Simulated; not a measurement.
O on the (0001) surface of wurtzite GaN (2x2 Ga adatom at T4; a constructed slab, bottom: 3 H on 4 bottom sites), one in a cell of 36 Å²: adsorption energies (eV for each) against ½ O2(g) (plane waves, PAW). Structures relaxed with PBE; the other functionals are single points on them, with slab and gas at the same level. No dispersion, zero-point or thermal terms. Rows are starts at which the adsorbate stayed; left out, since it moved away, changed or didn't bind there, or the run didn't converge: hollow Ga-Ga-Ga.

Host crystal: wurtzite GaN, with a band gap (PBE, scalar-relativistic without spin-orbit coupling).

Slab: 45 atoms, 13.9 Å thick at the start with caps and adatoms under the adsorbate (thin: gaps and levels are the slab's own); k 4x4x1, smearing 0.01 eV, dipole-corrected; 23 atoms held, the rest relaxed; each run with such symmetry as its start has; spin-polarised, no spin-orbit, no U, no dispersion correction.

```
site                                      PBE   RPBE  r2SCAN
--------------------------------------  -----  -----  ------
top Ga                                  -0.34  -0.36   -0.27
over Ga at depth 1.7 Å                  -3.02  -2.84   -3.27
over Ga at depth 1.7 Å #2               -3.02  -2.84   -3.27
hollow Ga-Ga-Ga over Ga at depth 2.1 Å  -0.68  -0.62   -0.70
```

RPBE moves the energies by 0.10 eV on average against PBE. r2SCAN moves the energies by -0.12 eV on average against PBE. The two lowest rows have the same energy at each of the three levels, which suggests that both starts reached the same or a symmetry-equivalent structure, not two competing sites.

The program is a first-principles code.
